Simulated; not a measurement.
A structure of ZrSe2 on ZrSe2 on ZrSe2 on ZrSe2 (ZrSe2 octahedral (1T); facing atoms over hollows or bridges) off equilibrium:

```
CELL_PARAMETERS angstrom
      3.75505     0.00000     0.00000
     -1.87752     3.25197     0.00000
      0.00000     0.00000    39.94000
ATOMIC_POSITIONS crystal
  Se 0.66667 0.33333 0.22534
  Zr 0.00000 0.00000 0.26490
  Se 0.33333 0.66667 0.30446
  Se 0.66667 0.33333 0.38207
  Zr 0.33333 0.66667 0.42163
  Se 0.00000 0.00000 0.46119
  Se 0.66667 0.33333 0.53881
  Zr 0.00000 0.00000 0.57837
  Se 0.33333 0.66667 0.61793
  Se 0.66667 0.33333 0.69554
  Zr 0.33333 0.66667 0.73510
  Se 0.00000 0.00000 0.77466
```

Method: PBE+D3(BJ) (plane waves to 420 eV, PAW). No spin–orbit coupling. Its k-point mesh 9×9×1, Fermi–Dirac width 0.01 eV. A dipole correction is on.

Q: What forces act on the atoms (eV/Å, in the order given)?

A: 
| atom | Fx | Fy | Fz |
|---|---|---|---|
| Se1 | 0.000 | 0.000 | -0.134 |
| Zr2 | 0.000 | 0.000 | 0.045 |
| Se3 | 0.000 | 0.000 | 0.152 |
| Se4 | 0.000 | 0.000 | -0.153 |
| Zr5 | 0.000 | 0.000 | 0.017 |
| Se6 | 0.000 | 0.000 | 0.140 |
| Se7 | 0.000 | 0.000 | -0.155 |
| Zr8 | 0.000 | 0.000 | 0.013 |
| Se9 | 0.000 | 0.000 | 0.137 |
| Se10 | 0.000 | 0.000 | -0.159 |
| Zr11 | 0.000 | 0.000 | -0.030 |
| Se12 | 0.000 | 0.000 | 0.126 |
